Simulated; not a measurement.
Starting geometry of a relaxation of a model of amorphous In24O41Ta2, as a machine-learned potential (CHGNet) left it. It is a model cell: composition and starting density were chosen by hand, and all elements were melted together.

```
CELL_PARAMETERS angstrom
      9.80665     0.00000     0.00000
      0.00000     9.80665     0.00000
      0.00000     0.00000     9.80665
ATOMIC_POSITIONS crystal
  In 0.29763 0.21033 0.78452
  In 0.77786 0.13725 0.26740
  In 0.56344 0.55181 0.38536
  In 0.89105 0.70198 0.89110
  In 0.80882 0.42932 0.09039
  In 0.58490 0.42211 0.75448
  In 0.52326 0.76496 0.03791
  In 0.27144 0.97588 0.15374
  In 0.59281 0.08899 0.96686
  In 0.27487 0.56450 0.86106
  In 0.87916 0.82286 0.53739
  In 0.05867 0.11313 0.56741
  In 0.21301 0.89273 0.84721
  In 0.22564 0.46999 0.50434
  In 0.40302 0.19014 0.43547
  In 0.16499 0.63367 0.17743
  In 0.56272 0.75159 0.71421
  In 0.10506 0.27347 0.24379
  In 0.96105 0.09636 0.93839
  In 0.89508 0.46303 0.43148
  In 0.55246 0.90862 0.34407
  In 0.69998 0.15228 0.62851
  In 0.94785 0.40976 0.75723
  In 0.43444 0.34377 0.12744
  O  0.05857 0.56454 0.86390
  O  0.49634 0.60310 0.87519
  O  0.88521 0.69114 0.36874
  O  0.52494 0.90350 0.86460
  O  0.60713 0.12004 0.40949
  O  0.86419 0.03018 0.58602
  O  0.93552 0.23167 0.38150
  O  0.52847 0.71160 0.25247
  O  0.25803 0.02881 0.67012
  O  0.30127 0.19176 0.20959
  O  0.28379 0.74376 0.70724
  O  0.33007 0.96822 0.37244
  O  0.48380 0.85667 0.54504
  O  0.28521 0.48927 0.06951
  O  0.27146 0.67520 0.42382
  O  0.94718 0.62698 0.11148
  O  0.10059 0.47465 0.31451
  O  0.73585 0.45544 0.29308
  O  0.08629 0.83674 0.20875
  O  0.29755 0.41616 0.70660
  O  0.99987 0.88988 0.86484
  O  0.74840 0.77302 0.05467
  O  0.49826 0.23126 0.64655
  O  0.05532 0.22017 0.76483
  O  0.41965 0.39764 0.35073
  O  0.02692 0.51341 0.58487
  O  0.19887 0.24710 0.47237
  O  0.88769 0.00583 0.12886
  O  0.29140 0.78196 0.03002
  O  0.08835 0.88816 0.51878
  O  0.65147 0.25099 0.12327
  O  0.50069 0.97464 0.13422
  O  0.96629 0.28122 0.07652
  O  0.78134 0.73829 0.70510
  O  0.77415 0.48185 0.88567
  O  0.77512 0.36137 0.62162
  O  0.46379 0.27162 0.91994
  O  0.77107 0.91234 0.33635
  O  0.75985 0.13725 0.84703
  O  0.55296 0.56640 0.59488
  O  0.20410 0.07544 0.96587
  Ta 0.27844 0.83667 0.52639
  Ta 0.88683 0.80866 0.19910
```

The numbers are results of PBE, scalar-relativistic without spin-orbit coupling (plane waves to 420 eV, PAW), not measurements. Sampling: the zone centre alone; Fermi-Dirac width 0.02 eV; no spin polarisation. The cell may change its shape at fixed volume.

Bonds are counted up to In-In 3.12 Å, In-O 2.68 Å, In-Ta 3.12 Å, O-O 1.58 Å, O-Ta 2.60 Å, Ta-Ta 3.12 Å. Two cations that share two anions don't count as bonded, nor two that share one unless they lie closer than In-In 3.04 Å, In-Ta 3.04 Å, Ta-Ta 3.04 Å.

Problem. What does the relaxation do?

Solution. The energy falls by 12 meV/atom in 13 steps, and the largest force component goes from 0.38 to 0.017 eV/Å. The calculation finished and met its thresholds. Stress components of up to 2.3 GPa stay. Mean coordination at one set of cut-offs (metal atoms count anions alone where O, N, F or Cl are present): In 5.46 to 5.50, O 3.49 to 3.51, Ta 6.00 to 6.00.

Problem. Which 6 atoms move most, and how (Å, apart from the cell's own change and a common shift)?

Solution. 
```tsv
atom	dx	dy	dz
O51	0.28	0.12	0.47
In18	0.07	0.31	-0.41
O53	-0.05	-0.39	-0.08
O38	-0.18	-0.31	0.02
O44	0.27	0.21	0.11
O31	0.25	-0.01	-0.17
```
